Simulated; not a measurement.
Amorphous Si$_{30}$C$_{12}$N$_{24}$, 66 atoms at 2.41 g/cm³, one PBE-relaxed geometry, zone centre. Methods: PBE, scalar-relativistic without spin-orbit coupling; r2SCAN, scalar-relativistic without spin-orbit coupling; HSE06, scalar-relativistic without spin-orbit coupling. Plane waves to 420 eV (r2SCAN 500 eV); exact exchange is cut at the cell's faces. The zone-centre spacing is far above the smearing width but comparable with the bands' dispersion over the Brillouin zone, so it is a value of this cell and k-point, not the gap of the glass. The higher rungs were started with moments on some atoms, which died out.

The cell was made by melting and quenching with the CHGNet potential and then relaxed with DFT. N atoms were pushed apart under 1.9 Å during the dynamics, to hinder bonds among them. The hot cell started wider than the set density and was brought back towards it in steps. It is the lowest in DFT energy of 2 quenches. It is a model cell: composition and starting density were chosen by hand, and all elements were melted together. No dispersion term was used. A short ab initio anneal came between quench and relaxation. Its density started from a set value of 2.41 and ended at 2.41 g/cm³. The quench (nominally 2000 K/ps over its main leg) was far faster than any real one, so the model tends to hold more defects than a real film. One small periodic cell is one sample of the glass; other quenches scatter about these values. The volume was held where the preparation left it and the shape relaxed, at a PBE pressure of -2.1 GPa (tension). Stress components on the final sampling reach 2.2 GPa. On a 2×2×2 Γ-centred mesh force components of up to 0.55 eV/Å stay, since the relaxation ran on the zone centre alone.

The relaxation ran on the zone centre alone. At PBE the gap is 0.07 eV on a 2×2×2 Γ-centred mesh, and the spacing at the zone centre alone 0.59 eV.

**Question.** What zone-centre spacing does r2SCAN give, roughly?

**Answer.** 0.62 eV (+0.04 eV against PBE).

**Question.** What zone-centre spacing does HSE06 give, roughly?

**Answer.** 0.91 eV (+0.32 eV against PBE).

The highest filled and the lowest empty state spread over these numbers of atoms (participation numbers): PBE: 11.3 and 25.2; r2SCAN: 10.8 and 23.3; HSE06: 10.3 and 19.6.
